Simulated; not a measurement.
Here is the system:

```
ZrS2
1.0
    3.65300     0.00000     0.00000
   -1.82650     3.16359     0.00000
    0.00000     0.00000     5.74820
Zr S
1 2
Direct
  0.00000   0.00000   0.00000
  0.33333   0.66667   0.25277
  0.66667   0.33333   0.74723
```

No spin polarisation.

Method: PBE-D3(BJ) (PAW, without spin-orbit coupling). k-mesh 10×10×6 (Γ-centred); smearing 0.05 eV (Fermi–Dirac).

What space group does the calculation give?

P-3m1 (No. 164).

Estimate the smallest direct gap.

1.42 eV.

What pressure (mean of the normal stresses, compression positive) does the calculation give?

-0.64 GPa.

Predict the gap character.

Indirect, Γ → L.

The cells carry an imposed strain or load. Whether these cells are dynamically stable was not tested. The cell was made from ZrS2 in the CdI2 type structure (space group P-3m1, No. 164; layered, stacked along the Cartesian z axis) by this change: isotropic strain +0.50 %.
